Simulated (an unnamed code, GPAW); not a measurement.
An unnamed-code input for a self-consistent single point of ZrS (Fm-3m, 2 atoms in the cell) (DFT, LDA (PW92), plane waves, PAW files made with PBE):

Unnamed-code input:
```yaml
crystal:
  lattice:
    - [0.000000, 2.623510, 2.623510]
    - [2.623510, 0.000000, 2.623510]
    - [2.623510, 2.623510, 0.000000]
  atoms:
    - { symbol: Zr, position: [0.000000, 0.000000, 0.000000] }
    - { symbol: S, position: [0.500000, 0.500000, 0.500000] }
kpoints:
  mp_grid: { grid: [11, 11, 11] }
hamiltonian:
  xc: lda
  pseudopotentials: { paw: { folder: ./paw }, kind: paw }
scf:
  occupations: { method: gaussian, width: 0.02 Ry }
output:
  forces: true
  eigenvalues: true
  stress: true
```

### Question
Give the GPAW input for the same structure, mesh, smearing and functional.

### Answer
This is the input that was run; spellings and numerical settings could be chosen otherwise.

```python
from ase import Atoms
from ase.units import GPa
from gpaw import GPAW, PW

atoms = Atoms(['Zr', 'S'],
              cell=[[0.000000, 2.623510, 2.623510],
                    [2.623510, 0.000000, 2.623510],
                    [2.623510, 2.623510, 0.000000]],
              positions=[[0.000000, 0.000000, 0.000000],
                         [2.623510, 2.623510, 2.623510]],
              pbc=True)

calc = GPAW(mode=PW(550),
            xc='LDA',
            kpts=(11, 11, 11),
            occupations={'name': 'methfessel-paxton', 'width': 0.272, 'order': 0},
            nbands=-6,
            convergence={'density': 1e-05, 'energy': 1e-05},
            symmetry={'symmorphic': False, 'tolerance': 0.0005},
            maxiter=120)

atoms.calc = calc

energy = atoms.get_potential_energy()
print('Energy (eV):', round(energy, 6))
forces = atoms.get_forces()
print('Forces (eV/Ang):')
print(forces.round(5))
stress = atoms.get_stress()
print('Stress (GPa, Voigt):', (stress / GPa).round(4))
```

Basis settings and potentials, where a program has them, do not carry over. This input uses DFT LDA (Perdew-Wang 92), plane waves, GPAW PAW datasets LDA (gpaw-data 1.0.1). LDA parametrisations can differ slightly between programs. The width in Ry is rounded to four decimals. Both were run: pressure -8.64 GPa in the unnamed code and -9.47 in GPAW. The unnamed code's pressure is the one without its finite-basis correction.

On the unnamed code: the starting cell comes from a database of computed structures (which also holds hypothetical and non-ambient phases and stackings), without a prior relaxation at this level. With a pressure of about -9 GPa the cell is away from its equilibrium volume at this level.

On GPAW: the starting cell comes from a database of computed structures (which also holds hypothetical and non-ambient phases and stackings), without a prior relaxation at this level. With a pressure of about -9 GPa the cell is away from its equilibrium volume at this level.
